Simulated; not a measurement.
Results of r²SCAN0 (plane waves, PAW) for BeCl2 (Ibam, No. 72).

Input:

Input:
```yaml
crystal:
  lattice:
    - [-2.8342968433, 5.268800541, 2.5985485072]
    - [2.8342968433, -5.268800541, 2.5985485072]
    - [2.8342968433, 5.268800541, -2.5985485072]
  atoms:
    - { symbol: Be, position: [0.25, 0.25, 0.0] }
    - { symbol: Be, position: [0.75, 0.75, 0.0] }
    - { symbol: Cl, position: [0.6040688674, 0.3068670156, 0.910935883] }
    - { symbol: Cl, position: [0.3959311326, 0.6931329844, 0.089064117] }
    - { symbol: Cl, position: [0.8959311326, 0.8068670156, 0.7027981483] }
    - { symbol: Cl, position: [0.1040688674, 0.1931329844, 0.2972018517] }
basis:
  ecutwfc: 520
  ecutrho_ratio: 4
  xc_grid: 3
kpoints:
  mp_grid: { grid: [6, 6, 6] }
  band_path: { path: [[0, 0, 0], [0.260417, -0.260417, -0.270833]], npoints: 1 }
hamiltonian:
  xc: r2scan0
  dispersion: none
  pseudopotentials: { paw: { folder: ./paw }, kind: paw }
scf:
  occupations: { method: fermi_dirac, width: 0.01 }
  convergence: { dr2_threshold: 0.0000000006 }
output:
  forces: true
  stress: true
  eigenvalues: true
  write_bands: true
```

Excerpt of the program's output:

```
WARN output.stress: scf.exx.energy_threshold = 1e-6 eV is looser than the 6e-8 eV advised for a stress under a hybrid functional (1e-8 eV for each atom of the …
Crystal: 6 atoms, lattice volume = 155.220 Å³
Basis set: ecut = 520 eV, 4189 PW (Γ), exchange–correlation on 150×150×150 points (27 copies of the dense FFT grid, shifted against one another)
Bands: 22, of which v1, the nominal top of the filled ones, is band 16 counted from 1 (15 counted from 0)
Symmetry: 8 space group operations
Space group: Ibam (ITA 72), of the structure as read, at distance tolerance 5.4e-5 Å
k-points: 46 of 216
Initial density: superposition of atomic densities (chi_scale 0.1, normalization cell, long waves kept (reshape's long-wave potential 0.06 eV rms))
Functional: x = r2scan, c = r2scan; τ floored in thin density (d = 2e-4 eV/Å³), warm-up for x = 0.75 r2scan + 0.25 exact, c = r2scan; τ floored in thin density (d = 2e-4 eV/Å³)
SCF iter   1: F=—  HF=-4530.777559 eV  |F-HF|=—  |Δ(HF+E_count)|=         —  Δρ=2.78e-2  dr2=2.06e0  dr2_τ=1.51e-1
SCF iter   2: F=—  HF=-4530.543601 eV  |F-HF|=—  |Δ(HF+E_count)|=   2.34e-1  Δρ=1.11e-2  dr2=1.96e-1  dr2_τ=1.81e-2
  ...
Crystal: 6 atoms, lattice volume = 155.220 Å³
Initial density: handed on by an earlier stage of this run
Functional: x = 0.75 r2scan + 0.25 exact, c = r2scan; τ floored in thin density (d = 2e-4 eV/Å³)
Crystal: 6 atoms, lattice volume = 155.220 Å³
SCF iter   4: F=—  HF=-4529.994214 eV  |F-HF|=—  |Δ(HF+E_count)|=   2.31e-8  Δρ=4.60e-7  dr2=1.01e-9  dr2_τ=1.87e-11
SCF iter   5: F=-4529.994214 eV  HF=-4529.994214 eV  |F-HF|=9.09e-13  |Δ(HF+E_count)|=  2.85e-10  Δρ=1.40e-7  dr2=7.49e-11  dr2_τ=3.43e-12
SCF 3 converged in 5 iterations: F = -4529.994214 eV  dr2 = 7.49e-11
Free energy (F): -4529.994214 eV
Internal energy: -4529.994214 eV  (E = F + TS)
E sigma→0 (E₀):  -4529.994214 eV
Fermi energy:    2.014268 eV
--- Forces (eV/Å), atoms counted from 1 ---
  atom   1  Be     0.00000000     0.00000000     0.00000000
  atom   2  Be     0.00000000     0.00000000     0.00000000
  atom   3  Cl     0.00890193    -0.00854564     0.00000000
  atom   4  Cl    -0.00890193     0.00854564     0.00000000
  atom   5  Cl     0.00890193     0.00854564     0.00000000
  atom   6  Cl    -0.00890193    -0.00854564     0.00000000
--- Stress (GPa, compression-positive) ---
       -0.279846       0.000000       0.000000
        0.000000      -0.279546       0.000000
        0.000000       0.000000       0.091502
  P = ⅓ Tr σ = -0.1560 GPa (-1.560 kbar)
```

The PAW data were made under PBE.

Note: the cell is over a tenth larger than the published one (another phase or state, or a fault of the published cell, is possible). Note: the cell has widely spaced layers and the level no dispersion term, so their spacing and the moduli can rest on weak binding.

Cost on a shared machine: roughly 16 core-minutes.
